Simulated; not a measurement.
The reference is ZnS in the wurtzite structure (space group P6_3mc, No. 186; a = 3.845 Å, c = 6.306 Å).

Now apply this change: every lattice vector is stretched by 2.93 %; the atoms relax in the strained cell.

Levels (PAW, earlier PAW set): PBE (420 eV, spin-orbit coupling left out); r2SCAN (500 eV, without spin-orbit coupling).

The geometry is relaxed with PBE.

* **PBE electron mass**: 0.14, 0.16, 0.16 mₑ (at Γ)
* **PBE band gap**: 1.70 eV
* **PBE width of the top valence band**: 1.79 eV

### Question
What does r2SCAN give at this geometry for the electron mass, band gap and width of the top valence band?

### Answer
The electron mass (principal values) becomes 0.16, 0.18, 0.18 mₑ (at Γ) (PBE: 0.14, 0.16, 0.16 mₑ (at Γ)); the band gap grows by 0.54 eV, from 1.70 eV to 2.24 eV; the width of the top valence band goes up by 0.05 eV to 1.84 eV.

Single points use the geometry relaxed with PBE. Effective masses come from finite differences of ±0.01 Å⁻¹. Whether these cells are dynamically stable was not tested.
